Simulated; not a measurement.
## SrF2 with two functionals, pressure 1.5 GPa

Consider SrF2 in the fluorite structure (space group Fm-3m, No. 225; a = 5.857 Å).

(Cell as relaxed with PBE.)

Levels (PAW): PBE (420 eV, no spin-orbit coupling); PBEsol (420 eV, without spin-orbit coupling).

Each level relaxes its own structure.

| base | PBE | PBEsol |
|---|---|---|
| volume per atom | 16.75 Å³ | 15.91 Å³ |
| lattice parameter a | 585.7 pm | 575.8 pm |
| band gap | 6.78 eV | 6.90 eV |

Now apply this change: cell and atoms relaxed at a pressure of 1.5 GPa.

```csv
quantity,PBE,PBEsol
volume per atom,16.38 Å³,15.60 Å³
mean gap deformation potential ΔEg/Δln V,-5.5 eV,-5.4 eV
```

PBE's volume per atom lies 0.78 Å³ above PBEsol's (5.0 %). Neither level is exact; PBEsol is the comparison here, not a measurement.

Load acts through the strain it causes; cell and atoms are relaxed under it. No phonon test of stability was made.
